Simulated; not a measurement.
Starting geometry of a relaxation of a model of amorphous carbon (C96), as a machine-learned potential (CHGNet) and a short ab initio anneal left it, thermal displacements included (the thermostat lags, so the frame can be far hotter than the set 300 K). It is a model cell: composition and starting density were chosen by hand, and all elements were melted together.

```yaml
crystal:
  lattice:
    - [10.03983, 0.00000, 0.00000]
    - [0.00000, 10.03983, 0.00000]
    - [0.00000, 0.00000, 10.03983]
  atoms:
    - { symbol: C, position: [0.41246, 0.01625, 0.05619] }
    - { symbol: C, position: [0.72042, 0.88511, 0.06451] }
    - { symbol: C, position: [0.67240, 0.89131, 0.55582] }
    - { symbol: C, position: [0.38511, 0.70140, 0.55855] }
    - { symbol: C, position: [0.51088, 0.76383, 0.79835] }
    - { symbol: C, position: [0.31004, 0.65141, 0.22292] }
    - { symbol: C, position: [0.06827, 0.89864, 0.73923] }
    - { symbol: C, position: [0.66300, 0.28045, 0.87026] }
    - { symbol: C, position: [0.80208, 0.48957, 0.83329] }
    - { symbol: C, position: [0.96141, 0.44340, 0.03931] }
    - { symbol: C, position: [0.24333, 0.76156, 0.56218] }
    - { symbol: C, position: [0.38372, 0.92113, 0.16788] }
    - { symbol: C, position: [0.98777, 0.95322, 0.83037] }
    - { symbol: C, position: [0.72100, 0.83071, 0.20579] }
    - { symbol: C, position: [0.46719, 0.83135, 0.26550] }
    - { symbol: C, position: [0.49683, 0.25832, 0.04646] }
    - { symbol: C, position: [0.64436, 0.41613, 0.43476] }
    - { symbol: C, position: [0.90127, 0.19361, 0.06366] }
    - { symbol: C, position: [0.80559, 0.29599, 0.24679] }
    - { symbol: C, position: [0.87179, 0.62894, 0.18351] }
    - { symbol: C, position: [0.66478, 0.05777, 0.73095] }
    - { symbol: C, position: [0.09518, 0.10162, 0.31963] }
    - { symbol: C, position: [0.40789, 0.74498, 0.70594] }
    - { symbol: C, position: [0.83859, 0.65300, 0.52011] }
    - { symbol: C, position: [0.21216, 0.92666, 0.73676] }
    - { symbol: C, position: [0.40152, 0.09243, 0.57747] }
    - { symbol: C, position: [0.11287, 0.51776, 0.19927] }
    - { symbol: C, position: [0.64760, 0.18875, 0.76291] }
    - { symbol: C, position: [0.82373, 0.94802, 0.99200] }
    - { symbol: C, position: [0.01631, 0.32472, 0.55701] }
    - { symbol: C, position: [0.54774, 0.13281, 0.55714] }
    - { symbol: C, position: [0.68417, 0.41897, 0.80558] }
    - { symbol: C, position: [0.93746, 0.30101, 0.97822] }
    - { symbol: C, position: [0.49730, 0.59243, 0.37585] }
    - { symbol: C, position: [0.91400, 0.41797, 0.76710] }
    - { symbol: C, position: [0.54523, 0.48037, 0.32510] }
    - { symbol: C, position: [0.61313, 0.85455, 0.30461] }
    - { symbol: C, position: [0.23649, 0.87834, 0.20073] }
    - { symbol: C, position: [0.52660, 0.85539, 0.90365] }
    - { symbol: C, position: [0.20171, 0.31287, 0.07211] }
    - { symbol: C, position: [0.06879, 0.22218, 0.78983] }
    - { symbol: C, position: [0.30285, 0.83932, 0.69028] }
    - { symbol: C, position: [0.89623, 0.20701, 0.19886] }
    - { symbol: C, position: [0.42981, 0.69806, 0.27875] }
    - { symbol: C, position: [0.86117, 0.34996, 0.36566] }
    - { symbol: C, position: [0.79022, 0.72756, 0.26100] }
    - { symbol: C, position: [0.61363, 0.01665, 0.59614] }
    - { symbol: C, position: [0.63813, 0.79810, 0.98707] }
    - { symbol: C, position: [0.98936, 0.18311, 0.31529] }
    - { symbol: C, position: [0.57097, 0.51735, 0.76430] }
    - { symbol: C, position: [0.88723, 0.78438, 0.59727] }
    - { symbol: C, position: [0.11672, 0.82342, 0.50512] }
    - { symbol: C, position: [0.53080, 0.50744, 0.62760] }
    - { symbol: C, position: [0.18503, 0.14716, 0.61196] }
    - { symbol: C, position: [0.09263, 0.72850, 0.29393] }
    - { symbol: C, position: [0.03233, 0.04407, 0.92942] }
    - { symbol: C, position: [0.14238, 0.14771, 0.88998] }
    - { symbol: C, position: [0.23266, 0.06961, 0.75642] }
    - { symbol: C, position: [0.77622, 0.73449, 0.41185] }
    - { symbol: C, position: [0.32129, 0.38869, 0.16062] }
    - { symbol: C, position: [0.94211, 0.42794, 0.62181] }
    - { symbol: C, position: [0.56400, 0.39845, 0.55633] }
    - { symbol: C, position: [0.97786, 0.31619, 0.84466] }
    - { symbol: C, position: [0.96290, 0.28219, 0.41650] }
    - { symbol: C, position: [0.45791, 0.35679, 0.12587] }
    - { symbol: C, position: [0.68892, 0.33437, 0.16214] }
    - { symbol: C, position: [0.84935, 0.90702, 0.85598] }
    - { symbol: C, position: [0.86856, 0.54832, 0.05976] }
    - { symbol: C, position: [0.42741, 0.08638, 0.85846] }
    - { symbol: C, position: [0.21169, 0.75189, 0.21712] }
    - { symbol: C, position: [0.84576, 0.51662, 0.53538] }
    - { symbol: C, position: [0.64051, 0.26356, 0.01911] }
    - { symbol: C, position: [0.05344, 0.83829, 0.38312] }
    - { symbol: C, position: [0.78314, 0.86650, 0.64409] }
    - { symbol: C, position: [0.59011, 0.65317, 0.81488] }
    - { symbol: C, position: [0.38789, 0.10801, 0.72394] }
    - { symbol: C, position: [0.08425, 0.40647, 0.11610] }
    - { symbol: C, position: [0.77577, 0.43421, 0.44934] }
    - { symbol: C, position: [0.66547, 0.81048, 0.44346] }
    - { symbol: C, position: [0.69464, 0.67301, 0.93123] }
    - { symbol: C, position: [0.02847, 0.62634, 0.23109] }
    - { symbol: C, position: [0.26910, 0.51476, 0.21080] }
    - { symbol: C, position: [0.02561, 0.84289, 0.60653] }
    - { symbol: C, position: [0.78606, 0.57374, 0.94867] }
    - { symbol: C, position: [0.27645, 0.10979, 0.51366] }
    - { symbol: C, position: [0.58058, 0.24666, 0.62972] }
    - { symbol: C, position: [0.37126, 0.15184, 0.99561] }
    - { symbol: C, position: [0.76303, 0.95600, 0.75662] }
    - { symbol: C, position: [0.46855, 0.96649, 0.93347] }
    - { symbol: C, position: [0.57231, 0.41577, 0.19726] }
    - { symbol: C, position: [0.16320, 0.98284, 0.29412] }
    - { symbol: C, position: [0.46468, 0.59604, 0.52182] }
    - { symbol: C, position: [0.23307, 0.21905, 0.97965] }
    - { symbol: C, position: [0.09486, 0.23858, 0.64426] }
    - { symbol: C, position: [0.91782, 0.06183, 0.00706] }
    - { symbol: C, position: [0.21339, 0.08897, 0.37517] }
```

The numbers are results of PBE, scalar-relativistic without spin-orbit coupling (plane waves to 420 eV, PAW), not measurements. Sampling: one k-point at (1/4, 1/4, 1/4); Fermi-Dirac width 0.05 eV; no spin polarisation. One k-point is coarse where levels lie close to the Fermi energy, as here: forces can move by some tenths of an eV/Å on a denser mesh. The cell may change its shape at fixed volume.

Bonds are counted up to C-C 1.76 Å.

Q: What does the relaxation do?

A: The energy falls by 266 meV/atom in 22 steps, and the largest force component goes from 7.16 to 0.030 eV/Å. The calculation finished and met its thresholds. Stress components of up to 3.9 GPa stay. Mean coordination at one set of cut-offs (metal atoms count anions alone where O, N, F or Cl are present): C 3.00 to 3.02. A later run seeded with moments kept them and lay lower, so this end isn't the lowest state found.

Q: Which 6 atoms move most, and how (Å, apart from the cell's own change and a common shift)?

A: 
```json
[
 {"atom": "C73", "dx": "0.41", "dy": "-1.07", "dz": "0.32"},
 {"atom": "C52", "dx": "0.02", "dy": "-0.89", "dz": "0.42"},
 {"atom": "C91", "dx": "0.46", "dy": "0.67", "dz": "-0.09"},
 {"atom": "C38", "dx": "0.37", "dy": "0.55", "dz": "0.32"},
 {"atom": "C27", "dx": "0.23", "dy": "0.35", "dz": "-0.55"},
 {"atom": "C77", "dx": "0.16", "dy": "0.33", "dz": "-0.45"}
]
```
